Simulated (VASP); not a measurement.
# Li2O: energy against strain

Li2O (antifluorite, Fm-3m, 8.218 Å³/atom and stress up to 0.01 GPa in the relaxed cell, cube axes along x, y and z) under a strain ε along a cube axis (axis z), the other axes held. PBE in VASP (plane waves, PAW), 600 eV, 12×12×12 Γ-centred mesh, Gaussian smearing 0.05 eV; ions are relaxed, or left where forces stay under 0.02 eV/Å, within the symmetry of each cell.

Here s stands for strain and y for E less E0.

```
strain (%)  E less E0 (meV/atom)
----------  --------------------
-3.00                          ?
-1.50                       1.69
-1.00                       0.85
-0.50                       0.31
0.00                        0.00
0.50                       -0.01
1.00                        0.22
1.50                        0.73
```

Fit y of the 7 rows that show it with a parabola. Least squares gives y = 0.008 - 0.3186·s + 0.5333·s². Residuals (row less fit): 0.004, -0.010, 0.009, -0.008, 0.008, -0.003, 0.000; standard error 0.009 (degrees of freedom: 4). Twice the quadratic coefficient over the volume, 2 × 0.5333 meV × 10⁴ × 0.1602 / 8.218 Å³, is the elastic constant C11 = 208 ± 2 GPa (± standard error of the fit, which holds the terms cut off). The linear term, and with it the dip below E0 at s = 0.50, is numerical and not a property of Li2O: the computed stress vanishes at s = 0, but the plane-wave basis is set anew at 600 eV in each strained cell, which tilts the energies (Pulay stress). The tilt is in every row, the withheld one too, and the linear term takes it up.

**Question.** Predict the withheld y at s = -3.00 from the fit, and compare with the calculation.

**Answer.** y = 0.008 - 0.3186 × (-3.0) + 0.5333 × (-3.0)² = 5.763 meV/atom. The calculation gives 5.85 meV/atom, 0.087 meV/atom above the prediction (1.5 % of the range of y in the table). The row lies outside the fitted rows, so this is an extrapolation. From the scatter of the fitted rows alone, a prediction at this place has a standard error of 0.035 meV/atom, so the miss is 2.5 times that.

A polynomial of degree 3 through the 12 other runs of the series gives 5.85 there, so most of the miss is curvature that the fit leaves out. Rows are the converged runs of the series near zero and its far end, less any whose ions stayed unrelaxed beside relaxed ones; series whose fitted rows scatter by over a few per cent of the range, as at a crossing or softening among them, aren't shown in this form. Most that stay on the fit to the last digits aren't either.
